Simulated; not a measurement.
Consider a (110) superlattice of 3 layers of MgO and 15 of NbN (both in the rock salt type), in-plane lattice that of MgO; the cell holds Mg3O3Nb15N15 (NbN starts in this type, which need not be the stable form; as the atoms and the period relax, most of its Nb planes draw together in pairs along the normal, away from ideal rock salt).

Computed with PBE (plane waves to 420 eV, PAW). Spin–orbit coupling is left out; the runs are not spin-polarised. Its k-point mesh 12×9×2, Fermi–Dirac width 0.05 eV.

Task: Predict its period.

Result: The period comes out as 29.37 Å and the shorter in-plane lattice vector is 3.008 Å. The strain of bulk NbN held on this lattice, in plane and along the normal is -3.80 %, then +4.32 %.
